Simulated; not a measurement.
The parent structure is MgSe in the rock salt structure (space group Fm-3m, No. 225; a = 5.508 Å). Axes: x, y, z lie along the cube axes.

Computed with an electronic-structure code, PBE, PAW, cutoff 420 eV, no SOC.

The change: tensor shear ε_xy = +1.14 % (engineering shear γ = 0.0228), atoms relaxed at fixed cell.

Q: Predict the stress tensor and what it implies for the stiffness.

A: Stress of the strained cell less that of the base (GPa, compression positive):
```
   0.02   -0.97    0.00
  -0.97    0.02    0.00
   0.00    0.00   -0.01
```

Then −Δσ/γ with γ = 2ε = 0.0228 gives relaxed-ion elastic constants: C66 ≈ 42 GPa.

Whether these cells are dynamically stable was not tested.
